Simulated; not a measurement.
**ZrGe with two functionals, biaxial strain −0.76 %, plane normal [001], relaxed out of plane**

Take ZrGe (space group Pnma, No. 62; a = 7.109 Å, b = 3.941 Å, c = 5.426 Å; a cell from a computed database, its experimental status unchecked) as the base. Axes: x, y, z lie along a, b, c of the conventional cell.

(Cell as relaxed with PBE.)

Levels (PAW, earlier PAW set): PBE (420 eV, spin-orbit coupling left out); r2SCAN (500 eV, no spin-orbit coupling).

Each level relaxes its own structure.

```tsv
base	PBE	r2SCAN
volume per atom	19.00 Å³	18.80 Å³
band gap	zero	zero
```

The change: compressive biaxial strain of 0.76 % in the plane normal to [001], as in epitaxy on a mismatched substrate; the out-of-plane cell vector and the atoms relax.

| quantity | PBE | r2SCAN |
|---|---|---|
| pressure (mean of the normal stresses, compression positive) | 1.4 GPa | … |
| volume per atom | 18.79 Å³ | … |
| band gap | zero | … |

Q: Predict the r2SCAN column.

A: 
- pressure (mean of the normal stresses, compression positive), r2SCAN: 1.5 GPa
- volume per atom, r2SCAN: 18.59 Å³
- band gap, r2SCAN: zero

PBE's volume per atom lies 0.193 Å³ above r2SCAN's (1.0 %); the two agree on the band gap. Neither level is exact; r2SCAN is the comparison here, not a measurement.

Without a gap, meshes like the base's 7×12×9 leave anisotropic stresses uncertain by several tenths of a GPa, and small strain energies with them. No phonon test of stability was made. All final runs are without spin polarisation.
